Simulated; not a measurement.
Starting structure for Li on the 1x1 (111) surface of fcc Ni, ferromagnetic, one in a 2x2 cell, started at the site 'bridge Ni-Ni (span 2.5 Å)'.

```
CELL_PARAMETERS angstrom
      4.97715     0.00000     0.00000
     -2.48857     4.31034     0.00000
      0.00000     0.00000    25.50000
ATOMIC_POSITIONS crystal
  Ni 0.16667 0.33333 0.38155
  Ni 0.16667 0.83333 0.38155
  Ni 0.66667 0.33333 0.38155
  Ni 0.66667 0.83333 0.38155
  Ni 0.33333 0.16667 0.46024
  Ni 0.33333 0.66667 0.46024
  Ni 0.83333 0.16667 0.46024
  Ni 0.83333 0.66667 0.46024
  Ni 0.00000 0.00000 0.53976
  Ni 0.00000 0.50000 0.53976
  Ni 0.50000 0.00000 0.53976
  Ni 0.50000 0.50000 0.53976
  Ni 0.16667 0.33333 0.61845
  Ni 0.16667 0.83333 0.61845
  Ni 0.66667 0.33333 0.61845
  Ni 0.66667 0.83333 0.61845
  Li 0.16667 0.08333 0.70708
```

Computed with PBE (plane waves to 420 eV, PAW).

Slab: 17 atoms, 6.0 Å thick at the start under the adsorbate (thin: gaps and levels are the slab's own); k 7x7x1, smearing 0.1 eV, dipole-corrected; 8 atoms held, the rest relaxed; start symmetry kept, larger cells not searched; spin-polarised, no spin-orbit, no U, no dispersion correction. Held atoms (counted from 1): 1, 2, 3, 4, 5, 6, 7, 8.

Which atoms move most when this structure relaxes, how far, and what energy is gained?

the energy falls by 0.11 eV. The run ends with a moment of 10.0 μB a cell. Li stays at the bridge site, with two Ni at 2.40 Å and the next two at about 2.9 Å. Such a bridge lies between two hollow sites and may be a saddle point, where the forces vanish too; this wasn't tested. In PBE it is, or lies within 0.03 eV of, the lowest of the starts that converged. Moves over a fifth of the largest (Å, atoms counted from 1):

```csv
atom,Δx,Δy,Δz
Li17,-0.01,0.00,-0.26
Ni16,0.01,0.00,0.07
Ni15,-0.01,0.00,0.06
```

Path of the relaxation:

```
step  E − E_final (eV)  largest force component (eV/Å)
----  ----------------  ------------------------------
1                0.114                           0.659
2                0.019                           0.217
3                0.004                           0.090
4                0.000                           0.041
5                0.000                           0.001
```
